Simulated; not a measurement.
AlB2-type MnB2, treated with PBE (plane waves, PAW).

Numerical settings: plane-wave cutoff 500 eV, 18×18×12 k mesh (along the axes of the cell as run), Fermi–Dirac smearing 0.05 eV, spin-polarised start, scalar-relativistic PAW data made under PBE.

Computed at the level's own relaxed cell.

Task: What does this level give for the equilibrium volume per atom, lattice parameter a and c axis length?

Result: 
- equilibrium volume per atom: 7.53 Å³/atom
- lattice parameter a: 2.984 Å
- c axis length: 2.932 Å

The run finds no gap.

Note: the magnetic order was assumed, not searched for or taken from measurement.

Computed values are for the static lattice.

Computing time: about 100 core-seconds (a rough figure).

The program is a first-principles code.
